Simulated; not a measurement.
A structure of Sc-slab on GaN-ML (a run towards one local minimum of the spacing) (facing atoms over hollows or bridges; GaN-ML a predicted or substrate-bound sheet, here free; layers strained to one cell) off equilibrium:

```
CELL_PARAMETERS angstrom
      3.20705     0.00000     0.00000
     -1.60352     2.77738     0.00000
      0.00000     0.00000    28.75000
ATOMIC_POSITIONS crystal
  Ga 0.33333 0.66667 0.31304
  N  0.66666 0.33333 0.31304
  Sc 0.00000 0.00000 0.42087
  Sc 0.66666 0.33333 0.50957
  Sc 0.00000 0.00000 0.59826
  Sc 0.66666 0.33333 0.68696
```

Calculation: PBE+D3(BJ) (plane waves to 420 eV, PAW). No spin–orbit coupling. Its k-point mesh 15×15×1, Fermi–Dirac width 0.05 eV. A dipole correction is on.

### Question
What forces act on the atoms (eV/Å, in the order given)?

### Answer
```tsv
atom	Fx	Fy	Fz
Ga1	0.000	0.000	0.502
N2	0.000	0.000	-0.200
Sc3	0.000	0.000	-0.207
Sc4	0.000	0.000	-0.205
Sc5	0.000	0.000	0.123
Sc6	0.000	0.000	-0.013
```
